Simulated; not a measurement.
# ZrO2, alloy series

Base system: ZrO2 in the fluorite structure (space group Fm-3m, No. 225).

```xyz
3
Lattice="0.0000 2.5447 2.5447 2.5447 0.0000 2.5447 2.5447 2.5447 0.0000" Properties=species:S:1:pos:R:3 pbc="T T T"
Zr     0.0000     0.0000     0.0000
O      1.2723     1.2723     1.2723
O      3.8170     3.8170     3.8170
```

The other end (x = 1) is HfO₂ in the fluorite structure (space group Fm-3m, No. 225): 10.79 Å³/atom, gap 4.30 eV; this end may not be an ambient phase.

Hf replaces a fraction x of Zr; each row is one arrangement (x, atoms in the cell, starting space group or random), fully relaxed.

Calculations: r2SCAN (PAW, no spin-orbit coupling).

Notes on the quantities. gap character: in this cell's own zone, which can be folded; bowing parameter b of this ordering: Eg = [1−x] Eg[0] + x Eg[1] − b x [1−x].

| change | gap character | bowing parameter b of this ordering | volume per atom |
|---|---|---|---|
| base | – | – | 10.98 Å³ |
| x(Hf) = 0.25, 12 atoms, Pmmm | indirect, X → Γ | 0.6 eV | 10.93 Å³ |
| x(Hf) = 0.333, 9 atoms, I4/mmm | indirect, X → Γ | 0.5 eV | 10.92 Å³ |
| x(Hf) = 0.5, 12 atoms, Pmmn | direct at Γ | 0.5 eV | 10.89 Å³ |
| x(Hf) = 0.5, 12 atoms, I4_1/amd | direct at Γ | 0.3 eV | 10.88 Å³ |
| x(Hf) = 0.5, 12 atoms, P4/nmm | indirect, M → Γ | 0.5 eV | 10.88 Å³ |
| x(Hf) = 0.667, 9 atoms, P-3m1 | indirect, M → Γ | 0.5 eV | 10.85 Å³ |
| x(Hf) = 0.75, 12 atoms, Cmmm | ? | 1.2 eV | 10.84 Å³ |
| x(Hf) = 0.75, 12 atoms, Pmmm | indirect, X → Γ | 1.4 eV | 10.84 Å³ |
| x(Hf) = 0.75, 12 atoms, Pm-3m | direct at Γ | 1.4 eV | 10.84 Å³ |

### Question
What belongs in the blanks?

### Answer

- x(Hf) = 0.75, 12 atoms, Cmmm, gap character: indirect, T → Γ

These are small ordered cells, not random alloys; other orderings at the same x differ. Spin-orbit coupling, missing from the scalar runs, can matter with Hf. Stability against distortions was not tested. This is not the structure that ZrO2 has at room temperature and ambient pressure. This is not the structure that HfO2 has at room temperature and ambient pressure. Labels are those of the standard path for the cell's own space group.
